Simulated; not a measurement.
Consider the following.

```
LiCl
1.0
    0.00000     2.57520     2.51107
    2.57520     0.00000     2.51107
    2.57520     2.57520     0.00000
Cl Li
1 1
Direct
  0.00000   0.00000   0.00000
  0.50000   0.50000   0.50000
```

No spin polarisation.

Calculations: DFT with PBE, PAW potentials and a 420 eV plane-wave cutoff, without spin-orbit coupling. Γ-centred 11×11×11 mesh, Fermi–Dirac width 0.05 eV.

Q: What stress (xx, yy, zz, yz, xz, xy; compression positive) does the calculation give?

A: (0.58, 0.58, 1.51, 0.00, 0.00, 0.00) GPa.

Q: What band gap does the calculation give?

A: 6.38 eV.

The cells carry an imposed strain or load. Whether these cells are dynamically stable was not tested. The cell was made from LiCl in the rock salt structure (space group Fm-3m, No. 225) by this change: uniaxial strain ε_zz = −2.49 %.
